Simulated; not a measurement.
**How far PBE and r2SCAN part for NiO, Ni → Mn**

The reference is NiO in the rock salt structure (space group Fm-3m, No. 225; a = 4.217 Å; ferromagnetic).

(Cell as relaxed with PBE.)

Levels (PAW, earlier PAW set): PBE (420 eV, no spin-orbit coupling); r2SCAN (500 eV, spin-orbit coupling left out).

Each level relaxes its own structure.

```json
[
 {"base": "volume per atom", "PBE": "9.38 Å³", "r2SCAN": "9.20 Å³"},
 {"base": "lattice parameter a", "PBE": "4.217 Å", "r2SCAN": "4.191 Å"},
 {"base": "band gap", "PBE": "zero", "r2SCAN": "0.85 eV"},
 {"base": "largest site moment", "PBE": "1.46 μB", "r2SCAN": "1.67 μB"}
]
```

Perturbation: Mn takes the place of Ni on all its sites; the structure is relaxed again.

```tsv
quantity	PBE	r2SCAN
volume per atom	10.96 Å³	(withheld)
largest site moment	4.04 μB	(withheld)
```

Question: What does r2SCAN give?

Answer: 
- volume per atom, r2SCAN: 11.03 Å³
- largest site moment, r2SCAN: 4.27 μB

PBE's volume per atom lies 0.07 Å³ below r2SCAN's (0.6 %); PBE's largest site moment lies 0.23 μB below r2SCAN's. Neither level is exact; r2SCAN is the comparison here, not a measurement.

The mesh was chosen for an insulator and is coarse for the gapless case. Stability against distortions was not tested. No Hubbard U is applied and the magnetic state is the run's own (MnO ferromagnetic; NiO ferromagnetic); small cells can't hold the antiferromagnetic order that many such compounds have, so gaps and moments can be off. A gap here joins edges of opposite spin (a spin-flip gap). In its common phase, real MnO is an antiferromagnetic insulator at low temperature. In its common phase, real NiO is an antiferromagnetic insulator at low temperature.
